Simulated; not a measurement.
Output of an unnamed-code run (abridged):

```
WARN basis.ecutwfc = 420 eV, the default
WARN dft: RAYON_NUM_THREADS=1 ignored (pool sized by the plan → 1); use --threads N
Pseudopotentials: kind: paw
Pseudopotential: Mg, paw, valence charge 10
Pseudopotential: V, paw, valence charge 13
Pseudopotential: Mo, paw, valence charge 14
Crystal: 8 atoms, lattice volume = 159.537 Å³
Basis set: ecut = 420 eV, 3151 PW (Γ), exchange–correlation on 72×90×90 points (8 copies of the dense FFT grid, shifted against one another)
Bands: 55, of which v1, the nominal top of the filled ones, is band 44 counted from 1 (43 counted from 0)
Symmetry: 4 space group operations
Space group: Amm2 (ITA 38), of the structure as read, at distance tolerance 5.4e-5 Å
Magnetic group: BNS 38.187 (UNI 285), of the structure as read, at distance tolerance 5.4e-5 Å
k-points: 21 of 64 (time reversal used)
PAW frozen core: Mg, regenerated for the run's functional, and the local potential with it
PAW frozen core: V, regenerated for the run's functional, and the local potential with it
PAW frozen core: Mo, regenerated for the run's functional, and the local potential with it
Initial density: superposition of atomic densities (chi_scale 0.1, normalization cell, long waves kept (reshape's long-wave potential 0.01 eV rms))
Starting moments: Σ|m| = 4 μB on 2 of 8 sites
Initial wavefunctions: pseudopotential atomic-orbital guess
Eigensolver: davidson
Functional: x = pbesol(κ = 0.804, μ = 0.12345679012345678), c = pbesol(β = 0.046)
SCF iter   1: F=—  HF=-19252.588938 eV  |F-HF|=—  |Δ(HF+E_count)|=         —  Δρ=5.58e-2 (↑5.58e-2 ↓2.43e-2)  dr2=2.30e1  dr2_m=4.66e-1  M=2.753 μB ∫|m|=3.054 μB  β_m=0.30  ethr=3.10e-3  ⟨swp⟩=7.4  Hψ=9952  notcnv=0
Mixer restart at iter 1: flushing history
all-band conjugate gradients solve this SCF's bands
preconditioner: auto → Kerker (q_TF=auto, 2.466 Å⁻¹)
spin=Collinear: Kerker preconditioning applied to the charge; magnetization (m = ρ↑ − ρ↓) channel mixes plain (no charge-response kernel on spin).
SCF iter   2: F=—  HF=-19253.018461 eV  |F-HF|=—  |Δ(HF+E_count)|=   4.30e-1  Δρ=3.78e-2 (↑3.78e-2 ↓1.36e-2)  dr2=9.49e0  dr2_m=3.16e-1  M=2.512 μB ∫|m|=2.832 μB  β_m=0.55  ethr=3.10e-3  ⟨swp⟩=3.0  Hψ=3754  notcnv=0  defer=181
   [... lines left out ...]
SCF iter  12: F=—  HF=-19252.092224 eV  |F-HF|=—  |Δ(HF+E_count)|=   2.58e-6  Δρ=2.22e-5 (↑2.22e-5 ↓2.13e-5)  dr2=8.09e-6  dr2_m=5.04e-8  M=1.831 μB ∫|m|=3.950 μB  β_m=0.98  ethr=6.91e-8  ⟨swp⟩=2.0  Hψ=2661  notcnv=0  defer=184
SCF iter  13: F=—  HF=-19252.092224 eV  |F-HF|=—  |Δ(HF+E_count)|=   4.02e-7  Δρ=1.30e-5 (↑1.30e-5 ↓2.71e-6)  dr2=5.95e-7  dr2_m=4.72e-8  M=1.831 μB ∫|m|=3.950 μB  β_m=0.97  ethr=9.30e-9  ⟨swp⟩=2.0  Hψ=2715  notcnv=0  defer=184
SCF iter  14: F=—  HF=-19252.092224 eV  |F-HF|=—  |Δ(HF+E_count)|=   6.06e-9  Δρ=1.51e-6 (↑1.16e-6 ↓1.51e-6)  dr2=1.69e-8  dr2_m=3.50e-10  M=1.831 μB ∫|m|=3.951 μB  β_m=0.95  ethr=6.84e-10  ⟨swp⟩=2.0  Hψ=3035  notcnv=0  defer=184
SCF iter  15: F=-19252.092224 eV  HF=-19252.092224 eV  |F-HF|=4.78e-8  |Δ(HF+E_count)|=  4.26e-10  Δρ=3.94e-6 (↑3.94e-6 ↓6.91e-7)  dr2=5.25e-8  dr2_m=4.23e-9  M=1.831 μB ∫|m|=3.951 μB  ethr=1.94e-11  ⟨swp⟩=8.9  Hψ=9972  notcnv=0
SCF 1 converged in 15 iterations: F = -19252.092224 eV  dr2 = 5.25e-8
WARN: the starting moments were not kept: 1 of 2 ended reversed and 1 kept their direction, counting a site from 0.1 μB …
SCF converged after 15 iterations
Magnetization: 1.8309 μB (44.4154 up, 42.5846 down)
Absolute magnetization: 3.9501 μB (∫|ρ↑−ρ↓|, with the PAW one-centre terms)
Spin contamination: 0.8484 ħ² per cell (⟨S²⟩ above its minimum at these occupations)
Per-site moments (μB) at R_I (Å): [(0.012577937237078934, 1.2122285053395), (0.012577937237078621, 1.2122285053395), (0.01045361366987378, 1.1915332244805), (0.010453613669874028, 1.1915332244805), (0.01629270601136084, 1.214514706287205), [...]
Free energy (F): -19252.092224 eV
Harris-Foulkes:  -19252.092224 eV  (|F-HF|=4.78e-8)
Internal energy: -19252.057676 eV  (E = F + TS)
E sigma→0 (E₀):  -19252.074950 eV
Entropy (-TS):   -0.034548 eV (-4.318 meV/atom)
Fermi energy:    8.021275 eV
--- Per-component energies (eV) ---
  E_band       = -2440.634206
  E_kinetic    = 1128.656113
  E_local      = -12352.121886  (includes V_loc(G=0)·N_el)
  E_nonlocal   = 1412.810573
  E_hartree    = 4277.869611
  E_xc         = -440.863064
  E_vxc        = -560.440090  (∫ρ·V_xc dr)
  E_paw        = -5992.489666  (= ΣΔE_a)
  E_vpaw       = -625.267959  (= ΣTr[D̂ρ^β])
  E_aug_tail   = 0.000124  (compensation charges beyond the density's cutoff)
  E_ewald      = -7286.631634
  E_core_change = 0.712153  (= ΣΔE_core)
  E_smearing   = -0.034548  (= −TS)
  E_closure    = -0.000000  (closes the sum)
   [... lines left out ...]
  max |Σ_I F_I| component: 2.38e-6 eV/Å
--- Stress (GPa, compression-positive) ---
       -2.597980       0.000000       0.000000
        0.000000      -2.861104       0.000000
        0.000000       0.000000      -2.685275
  P = ⅓ Tr σ = -2.7148 GPa (-27.148 kbar)
  The stress holds the Pulay correction. Without it, at fixed plane waves, as pw.x and ABINIT print it: P = -2.7281 GPa
--- Band table (eV; the first three rows and the last of 42) ---
  k-point 0 ↑: bands = ["-67.3457", "-67.0605", "-66.9700", "-66.9669", "-66.8791", "-66.8759", "-56.5278", "-52.0012", "-34.3082", "-34.2943", "-34.2727", "-34.0360", "-34.0121", "-33.9724", "-33.9540", "-33.9372", "-33.9371", "-33.9146", [...]
  k-point 1 ↑: bands = ["-67.3457", "-67.0606", "-66.9695", "-66.9673", "-66.8787", "-66.8763", "-56.5277", "-52.0012", "-34.3074", "-34.2941", "-34.2726", "-34.0367", "-34.0118", "-33.9723", "-33.9481", "-33.9383", "-33.9361", "-33.9202", [...]
  k-point 2 ↑: bands = ["-67.3457", "-67.0606", "-66.9685", "-66.9684", "-66.8779", "-66.8771", "-56.5277", "-52.0012", "-34.3065", "-34.2940", "-34.2726", "-34.0375", "-34.0114", "-33.9722", "-33.9388", "-33.9357", "-33.9344", "-33.9337", [...]
  k-point 20 ↓: bands = ["-67.3452", "-67.0595", "-66.9682", "-66.9651", "-66.8773", "-66.8741", "-54.4327", "-52.5161", "-34.3115", "-34.2932", "-34.2663", "-34.0341", "-34.0111", "-33.9704", "-33.9473", "-33.9413", "-33.9370", "-33.9095", [...]
```

The structure:

```
CELL_PARAMETERS angstrom
      4.95271     0.00000     0.00000
      0.00000     2.94427     5.47030
      0.00000    -2.94427     5.47030
ATOMIC_POSITIONS crystal
  Mg 0.50000 0.67266 0.17172
  Mg 0.50000 0.17172 0.67266
  Mg 0.00000 0.83045 0.33991
  Mg 0.00000 0.33991 0.83045
  Mg 0.00000 0.32026 0.32026
  Mg 0.00000 0.81967 0.81967
  V  0.50000 0.17090 0.17090
  Mo 0.50000 0.67442 0.67442
```
Moments meant for the start (each program seeds them in its own way; μB, in the order of the atoms Mg Mg Mg Mg Mg Mg V Mo): 0.0 0.0 0.0 0.0 0.0 0.0 2.0 2.0.

### Question
What input produced this log?

### Answer
Other spellings and defaults could give the same log, and not every line can be read from it. The input that was run (DFT, PBEsol, plane waves, PAW files made with PBE):

Unnamed-code input:
```yaml
crystal:
  lattice:
    - [4.952709, 0.000000, 0.000000]
    - [0.000000, 2.944271, 5.470303]
    - [0.000000, -2.944271, 5.470303]
  atoms:
    - { symbol: Mg, position: [0.500000, 0.672660, 0.171720] }
    - { symbol: Mg, position: [0.500000, 0.171720, 0.672660] }
    - { symbol: Mg, position: [0.000000, 0.830450, 0.339910] }
    - { symbol: Mg, position: [0.000000, 0.339910, 0.830450] }
    - { symbol: Mg, position: [0.000000, 0.320260, 0.320260] }
    - { symbol: Mg, position: [0.000000, 0.819670, 0.819670] }
    - { symbol: V, position: [0.500000, 0.170900, 0.170900], spin: 2.0 }
    - { symbol: Mo, position: [0.500000, 0.674420, 0.674420], spin: 2.0 }
kpoints:
  mp_grid: { grid: [4, 4, 4] }
hamiltonian:
  xc: pbesol
  pseudopotentials: { paw: { folder: ./paw }, kind: paw }
magnetization:
  spin_polarized: true
scf:
  occupations: { method: gaussian, width: 0.1 }
output:
  forces: true
  eigenvalues: true
  stress: true
```

The starting cell comes from a database of computed structures (which also holds hypothetical and non-ambient phases and stackings), without a prior relaxation at this level. Its lattice was rescaled by a random factor within 2.5 % of one. The magnetic order is the one reached from the typed start; others were not searched systematically. The program warned that a starting moment was not kept. The unnamed code's pressure includes its estimate of the finite-basis (Pulay) stress.

The unnamed code is an electronic-structure program.
